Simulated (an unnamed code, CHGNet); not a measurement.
For CoSn (P6/mmm, No. 191, 6 atoms in the cell; start mp-20536), the machine-learned potential CHGNet 0.3.0 (trained on PBE and PBE+U data) gives:

lattice constant a: 5.247 Å
lattice parameter c: 4.300 Å

**Question.** What does r²SCAN (unnamed code, plane waves, PAW) give for the same quantities?

**Answer.** 
- lattice constant a: 5.238 Å (falls by 0.2 %)
- lattice parameter c: 4.196 Å (shrinks by 2.4 %)

Changes are worked out from the printed values.

Unless a cell is named, each level is at its own relaxed cell (CHGNet 0.3.0 17.09, r²SCAN 16.62 Å³/atom).

The crystal itself was run without spin with r²SCAN; a magnetic state was not tried in these runs.

Caveats: the relaxation could not lower the start's symmetry, so the cell can be a saddle point above a distorted one (CHGNet 0.3.0, r²SCAN). The unnamed code's density-functional and Hartree–Fock values are scalar-relativistic unless marked +SOC, with PAW data made under PBE.

A start named mp-… is a Materials Project structure, which need not be a measured phase.
